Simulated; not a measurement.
The parent structure is YNi2B2C (space group I4/mmm, No. 139; a = 3.5015 Å, c = 10.3301 Å; non-magnetic; a cell from a computed database, its experimental status unchecked). Axes: x, y, z lie along a, b, c of the conventional cell.

Method: plane-wave PAW DFT at the PBEsol level (unnamed code 420 eV), scalar-relativistic without spin-orbit coupling.

Strains are applied to the cell and any free atomic positions relax; under stress the whole cell relaxes.

One change was made to it. Results:

```tsv
quantity	base	after
energy relative to the base (free energy F)	0 meV/atom	+11 meV/atom
shortest interatomic distance	1.492 Å	1.500 Å
```

Task: Which change produced these results?
A) uniaxial stress, 3 GPa tension along z
B) strain tensor (xx, yy, zz, yz, xz, xy) = (+0.97, +2.22, +0.01, −0.67, −0.37, −1.40) %
C) tensor shear ε_yz = −1.17 %

Result: B, strain tensor (xx, yy, zz, yz, xz, xy) = (+0.97, +2.22, +0.01, −0.67, −0.37, −1.40) %. For comparison, the energy relative to the base in the other runs: tensor shear ε_yz = −1.17 % gives +1.2 meV/atom; uniaxial stress, 3 GPa tension along z gives +1.4 meV/atom.

Without a gap, meshes like the base's 15×15×15 leave anisotropic stresses uncertain by several tenths of a GPa, and small strain energies with them. Beyond what the load breaks, stability against distortions was not tested. Seeded moments were not kept for the base. The final runs are not spin-polarised. An odd electron count without spin: YNi2B2C.
